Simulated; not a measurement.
Cohesive energy of AlB2-type ZrB₂ at several levels of theory

No measured value is used here.

| level (code) | value (eV/atom) | cell (Å³/atom) |
|---|---|---|
| LDA | 8.33 | 9.88 |
| PBE | 7.25 | 10.28 |
| PBEsol | 7.80 | 10.07 |
| r²SCAN | 7.09 | 10.28 |
| HSE06 | 7.16 | 10.15 |
| PBE0 | 7.16 | 10.15 |

The free Zr atom used as reference has two unpaired electrons under LDA, as in its true ground state, but four under PBEsol and r²SCAN and, judging by its orbital energies, under PBE too, so differences between levels also hold a change of atomic state. HSE06, PBE0: the free atom's electronic state is in doubt. Each level is taken at its own relaxed cell. Cutoffs and k meshes differ between the levels. The program's density-functional and Hartree–Fock values are scalar-relativistic unless marked +SOC, with PAW data made under PBE.

The program is a code for electronic structure.
